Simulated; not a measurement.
Data:

End structure of a constructed model of the (111) surface of silicon, (√3x√3)R30° Ge adatom at T4 (bottom of the slab: 3 H on 3 bottom sites):

```yaml
crystal:
  lattice:
    - [5.80181, 3.34968, 0.00000]
    - [-5.80181, 3.34968, 0.00000]
    - [0.00000, 0.00000, 29.50000]
  atoms:
    - { symbol: Si, position: [0.00000, 0.00000, 0.32366] }
    - { symbol: Si, position: [0.33333, 0.66667, 0.32366] }
    - { symbol: Si, position: [0.66667, 0.33333, 0.32366] }
    - { symbol: Si, position: [0.00000, 0.66667, 0.35042] }
    - { symbol: Si, position: [0.33333, 0.33333, 0.35042] }
    - { symbol: Si, position: [0.66667, 0.00000, 0.35042] }
    - { symbol: Si, position: [0.00000, 0.66896, 0.43050] }
    - { symbol: Si, position: [0.33104, 0.33104, 0.43050] }
    - { symbol: Si, position: [0.66896, 0.00000, 0.43050] }
    - { symbol: Si, position: [0.00000, 0.33747, 0.45721] }
    - { symbol: Si, position: [0.33747, 0.00000, 0.45721] }
    - { symbol: Si, position: [0.66253, 0.66253, 0.45721] }
    - { symbol: Si, position: [0.00000, 0.34273, 0.53762] }
    - { symbol: Si, position: [0.34273, 0.00000, 0.53762] }
    - { symbol: Si, position: [0.65727, 0.65727, 0.53762] }
    - { symbol: Si, position: [0.00000, 0.00000, 0.55377] }
    - { symbol: Si, position: [0.33333, 0.66667, 0.56817] }
    - { symbol: Si, position: [0.66667, 0.33333, 0.56817] }
    - { symbol: Si, position: [0.00000, 0.00000, 0.63190] }
    - { symbol: Si, position: [0.33333, 0.66667, 0.65053] }
    - { symbol: Si, position: [0.66667, 0.33333, 0.65053] }
    - { symbol: Si, position: [0.00000, 0.69260, 0.67090] }
    - { symbol: Si, position: [0.30740, 0.30740, 0.67090] }
    - { symbol: Si, position: [0.69260, 0.00000, 0.67090] }
    - { symbol: H, position: [0.00000, 0.00000, 0.27265] }
    - { symbol: H, position: [0.33333, 0.66667, 0.27268] }
    - { symbol: H, position: [0.66667, 0.33333, 0.27268] }
    - { symbol: Ge, position: [0.00000, 0.00000, 0.72516] }
```

Set-up: 28 atoms, 13.4 Å thick at the start with caps and adatoms (thin: gaps and levels are the slab's own); mesh 5x5x1; 0.025 eV smearing; dipole correction on; single point; on the structure that PBE left under its start's symmetry; spin-polarised, ending with about 0.5 μB a cell, a value that depends on the mesh; orders that need a larger cell were not tried, no spin-orbit, no U. The slab shows no gap on its mesh. The program's check for a lower electronic state was not made. In PBE it is, or lies within 0.01 eV a 1x1 cell of, the lowest of the 2 structures of its composition computed so far; subsurface sites and larger cells were not tried.

**Question.** Give the work function of the top face at the level r2SCAN, at the PBE geometry and the start's symmetry run with an electronic-structure code.

**Answer.** 4.37 eV
